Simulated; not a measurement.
The reference is InPd in the CsCl type structure (space group Pm-3m, No. 221; a = 3.306 Å; relaxed with 0.1 eV smearing). Axes: x, y, z lie along the cube axes.

(Cell as relaxed with PBE.)

Levels (PAW): PBE (420 eV, spin-orbit coupling left out); PBEsol (420 eV, scalar-relativistic without spin-orbit coupling).

Each level relaxes its own structure.

```csv
base,PBE,PBEsol
volume per atom,18.07 Å³,17.13 Å³
lattice parameter a,3.306 Å,3.248 Å
band gap,zero,zero
```

One thing is altered: tensor shear ε_xz = +1.11 % (engineering shear γ = 0.0222), atoms relaxed at fixed cell.

```json
[
 {"quantity": "energy relative to the base (free energy F)", "PBE": "+1.2 meV/atom", "PBEsol": "(withheld)"},
 {"quantity": "pressure (mean of the normal stresses, compression positive)", "PBE": "0.1 GPa", "PBEsol": "(withheld)"},
 {"quantity": "shortest interatomic distance", "PBE": "2.842 Å", "PBEsol": "(withheld)"}
]
```

Predict the PBEsol column.


- energy relative to the base (free energy F), PBEsol: +1.5 meV/atom
- pressure (mean of the normal stresses, compression positive), PBEsol: 0.1 GPa
- shortest interatomic distance, PBEsol: 2.792 Å

PBE's energy relative to the base lies 0.3 meV/atom below PBEsol's; PBE's shortest interatomic distance lies 0.050 Å above PBEsol's (1.8 %); the two agree on the pressure. Neither level is exact; PBEsol is the comparison here, not a measurement.

The cells carry an imposed strain or load. Stability against distortions was not tested. The final runs are not spin-polarised.
